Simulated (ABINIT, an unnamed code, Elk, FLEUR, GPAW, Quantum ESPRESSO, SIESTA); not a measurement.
V3Pt (Pm-3m, 4 atoms in the cell) computed with different codes at matched settings

Self-consistent single point.

```
V3Pt
1.0
    3.81067     0.00000     0.00000
    0.00000     3.81067     0.00000
    0.00000     0.00000     3.81067
V Pt
3 1
Direct
  0.50000   0.50000   0.00000
  0.00000   0.50000   0.50000
  0.50000   0.00000   0.50000
  0.00000   0.00000   0.00000
```
Moments meant for the start (each program seeds them in its own way; μB, in the order of the atoms V V V Pt): 2.0 2.0 2.0 0.0.

All programs got the same cell, k-point mesh and kind of occupations, and the same starting moments (in the unnamed code's words: kpoints.mp_grid.grid = 7 7 7; magnetization.spin_polarized = true; scf.occupations.method = gaussian; scf.occupations.width = 0.01 Ry); potentials, basis and cutoffs are each program's usual ones.

| code | model | pressure (GPa) | size of the net moment (μB/atom) | k-points | cutoff |
|---|---|---|---|---|---|
| SIESTA | GGA PBEsol, numerical atomic orbitals DZP, PseudoDojo PBEsol standard norm-conserving potentials (rewritten from UPF to PSML) | -8.23 | 0.10 | 172 | grid 350 Ry |
| Elk | PBEsol, all-electron FP-LAPW, Elk's shipped species files, LAPW+lo basis | – | 0.00 | 20 | rgkmax 8 |
| unnamed code | PBEsol, PAW files made with PBE | -4.80 | 0.00 | 20 | default |
| FLEUR | PBEsol, all-electron FLAPW (FLEUR), scalar-relativistic valence | – | 0.00 | 20 | Kmax 4.2 1/bohr |
| Quantum ESPRESSO | PBEsol, SSSP 1.1.2 efficiency (PBE) pseudopotentials | -4.75 | 0.00 | 20 | 50 Ry |
| GPAW | PBEsol, GPAW PAW datasets PBEsol (made by gpaw-setup) | -3.42 | 0.00 | 20 | 850 eV |
| ABINIT | PBEsol, PAW (JTH v2.0 PBE PAW, files made for PBE) | -3.75 | 0.00 | 20 | 816 eV |

A dash marks a value that a program does not give, or that is left out as unsure.

The spread over the programs that give each value: pressure within 4.81 GPa; size of the net moment within 0.10 μB/atom.

The starting cell comes from a database of computed structures, without a prior relaxation at this level. It is a hypothetical ordered fcc (L1₂) arrangement; the known V3Pt compound has the A15 structure. Its lattice was rescaled by a random factor within 2.5 % of one. On the unnamed code's run: Spin-orbit coupling is off. The starting moments vanished: the run ended non-magnetic, which need not be the lowest state. The program warned that a starting moment was not kept. In the base run, with a pressure of about -5 GPa the cell is away from its equilibrium volume at this level.

### Question
Why do the programs differ, and what cannot be compared?

### Answer
Differences of this kind can come from the potentials, where these differ, and from what each basis and cutoff leave unconverged. The valence holds different numbers of electrons (SIESTA 57, the unnamed code 57, FLEUR 55, Quantum ESPRESSO 55, GPAW 55, ABINIT 49). The zero of total energies and Fermi levels follows the potentials and each program's conventions, so they are not compared here. SIESTA uses small atom-centred bases, whose incompleteness enters pressures, forces and empty levels differently from a plane-wave cutoff. Elk and FLEUR treat all electrons, but the usual bases taken here (sphere radii, linearisation, local orbitals, empty states) were not tested for convergence, so the values are no reference for the others. The unnamed code's pressure is given at a fixed set of plane waves, as the other plane-wave codes print theirs; with its correction for the finite basis it is -4.67 GPa. The unnamed code's smearing width (0.01 Ry) is practically the same as the others' (0.0099958 Ry in Quantum ESPRESSO). Site moments depend on each program's spheres or projections; the total moment of the cell does not. The programs reduce the same mesh by symmetry to different extents, which changes the work and not the result. In the pressure, SIESTA (by 3.98) lies more than 1 GPa from the median of the plane-wave programs. It also ended with a net moment of 0.10 μB/atom where the others have none, so its pressure belongs to a different magnetic state and does not show the effect of basis and potentials alone.

Keys are those of the unnamed code.
